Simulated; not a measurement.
## Zr2Si (I4/mcm): band-structure transport figures

Data:

```xyz
6
Lattice="-3.2774 3.2774 2.6318 3.2774 -3.2774 2.6318 3.2774 3.2774 -2.6318" Properties=species:S:1:pos:R:3 pbc="T T T"
Zr     4.3106     1.0331     0.0000
Zr    -1.0331     2.2443     2.6318
Zr     2.2443     1.0331     2.6318
Zr     1.0331     2.2443     0.0000
Si     0.0000     0.0000     3.9477
Si     0.0000     0.0000     1.3159
```

These are PBEsol, rigid bands (plane waves, PAW, scalar-relativistic) values and carry that method's errors. How the cell was made: cell and atoms relaxed with PBEsol.

| Item | Result |
|---|---|
| density of states at the Fermi level | 2.87 states/(eV·cell), both spins |
| bare Sommerfeld coefficient | 1.13 mJ/(mol of atoms·K²) |
| Drude plasma energy | 2.9 (x), 2.9 (y), 4.6 (z) eV |
| root-mean-square Fermi velocity | 4.4e5 m/s |
| resistivity times τ | 59 (x), 59 (y), 23 (z) ×10⁻²² Ω·m·s |

A metal at this level (no band gap); rigid bands, thermally averaged at 300 K, both spins. Spin-orbit coupling is left out. τ is one relaxation time for all states.

Formula and space group known from diffraction (Crystallography Open Database), not checked to be the room-temperature form: Zr2Si (I4/mcm).
